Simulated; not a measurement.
Defect migration in tetragonal SrTiO3: O vacancy, charge state +2. All values below come from PBE, PAW (plane waves to 420 eV).

80-site cell at the relaxed PBE lattice, one k-point at (0.250, 0.250, 0.250), smearing 0.01 eV, spin-restricted, no finite-size correction. Static, classical nuclei. The charge state is imposed; whether it is stable for some Fermi level was not computed. Forms of the defect that were not tried may lie lower. The start lies 0.16 eV above the lowest site run (PBE).

Barriers: single points on a 2×2×2 k-point mesh shifted by half a step at the bands' geometries.

The step: one O atom jumps into the vacancy from a nearby O site. Atoms about the jump, Cartesian Å from the middle of the jump, before and after:

| atom | x0 | y0 | z0 | x1 | y1 | z1 |
|---|---|---|---|---|---|---|
| O1 | -0.64 | 0.57 | -0.84 | 0.64 | -0.57 | 0.84 |
| Ti2 | 0.76 | -0.71 | -1.18 | 0.88 | -0.85 | -1.01 |
| Sr3 | 0.76 | 2.13 | 0.95 | 0.76 | 2.08 | 1.01 |
| Sr4 | -2.13 | -0.72 | 0.95 | -2.09 | -0.77 | 0.98 |
| O5 | 2.05 | 0.60 | -0.83 | 1.95 | 0.83 | -1.09 |
| O6 | -0.62 | -2.10 | -0.89 | -0.63 | -2.01 | -1.08 |
| O7 | -0.62 | 0.59 | 2.63 | -0.55 | 0.75 | 2.90 |
| O8 | -2.11 | 2.12 | 0.89 | -1.88 | 1.93 | 0.84 |
| Ti9 | -2.01 | 2.07 | -0.97 | -2.16 | 2.18 | -1.02 |
| O10 | 2.05 | -2.09 | -0.86 | 2.23 | -2.01 | -1.00 |
| Ti11 | 0.76 | -0.71 | 3.00 | 0.68 | -0.71 | 2.95 |
| O12 | 0.76 | -0.69 | -3.04 | 0.69 | -0.63 | -3.00 |
| O13 | -0.65 | 3.39 | -1.10 | -0.47 | 3.25 | -1.07 |
| O14 | -3.45 | 0.64 | -1.06 | -3.30 | 0.67 | -1.10 |
| O15 | -0.63 | -2.09 | 2.69 | -0.67 | -2.03 | 2.88 |
| O16 | 2.06 | 0.58 | 2.64 | 2.21 | 0.63 | 2.89 |
| Sr17 | 0.76 | 2.18 | -2.99 | 0.78 | 2.10 | -3.08 |
| Sr18 | -2.14 | -0.73 | -2.97 | -2.11 | -0.79 | -3.04 |
| Sr19 | 3.61 | -0.73 | 0.94 | 3.54 | -0.72 | 1.01 |
| Sr20 | 0.76 | -3.61 | 0.95 | 0.71 | -3.54 | 0.99 |
| O21 | -1.93 | 1.87 | -3.06 | -1.92 | 2.01 | -3.00 |

Task: Give the saddle-point geometry and the barrier.

Result: 
| atom | x | y | z |
|---|---|---|---|
| O1 | -0.09 | 0.11 | 0.05 |
| Ti2 | 0.84 | -0.84 | -1.11 |
| Sr3 | 0.74 | 2.15 | 1.00 |
| Sr4 | -2.14 | -0.73 | 1.00 |
| O5 | 2.23 | 0.61 | -1.17 |
| O6 | -0.57 | -2.23 | -1.15 |
| O7 | -0.61 | 0.64 | 2.81 |
| O8 | -2.07 | 2.08 | 0.91 |
| Ti9 | -2.14 | 2.16 | -0.98 |
| O10 | 2.11 | -2.08 | -0.64 |
| Ti11 | 0.70 | -0.69 | 3.04 |
| O12 | 0.68 | -0.67 | -3.02 |
| O13 | -0.54 | 3.25 | -1.06 |
| O14 | -3.24 | 0.57 | -1.07 |
| O15 | -0.61 | -2.08 | 2.76 |
| O16 | 2.11 | 0.63 | 2.77 |
| Sr17 | 0.78 | 2.15 | -3.04 |
| Sr18 | -2.15 | -0.77 | -3.04 |
| Sr19 | 3.61 | -0.69 | 0.98 |
| Sr20 | 0.71 | -3.60 | 0.98 |
| O21 | -1.89 | 1.92 | -3.00 |
It lies 0.29 eV above the start and 0.45 eV above the end. The check of the saddle point's order was inconclusive, and it lies on a symmetry element of the cell, where a band can be held.
